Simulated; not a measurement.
Functionals compared on monolayer 1T SnS2, in the program (plane waves, PAW). The structure was relaxed with PBE; the other rows are single points on it. Cutoff 420 eV (500 eV for r2SCAN). HSE06 used the coarser mesh 6x6x1.

Model: 3-atom slab, 12x12x1 mesh, Fermi-Dirac 0.025 eV, dipole correction, all atoms relaxed; symmetry of the start imposed; no spin, no spin-orbit, no U. These notes are the PBE run's.

```json
[
 {"functional": "PBE", "gap of the slab on its k-mesh (eV)": "1.57", "highest filled level below the top vacuum level (eV)": "6.83", "rough cost of the single point": "–"},
 {"functional": "LDA", "gap of the slab on its k-mesh (eV)": "1.40", "highest filled level below the top vacuum level (eV)": "6.99", "rough cost of the single point": "around 16 core-seconds (rough)"},
 {"functional": "PBEsol", "gap of the slab on its k-mesh (eV)": "1.50", "highest filled level below the top vacuum level (eV)": "6.83", "rough cost of the single point": "very roughly 15 core-seconds"},
 {"functional": "r2SCAN", "gap of the slab on its k-mesh (eV)": "…", "highest filled level below the top vacuum level (eV)": "…", "rough cost of the single point": "about 29 core-seconds (a rough figure)"}
]
```

### Question
Complete the blanks.

### Answer

- r2SCAN, gap of the slab on its k-mesh (eV): 1.89
- r2SCAN, highest filled level below the top vacuum level (eV): 7.15

The program is a quantum-chemistry and plane-wave code.
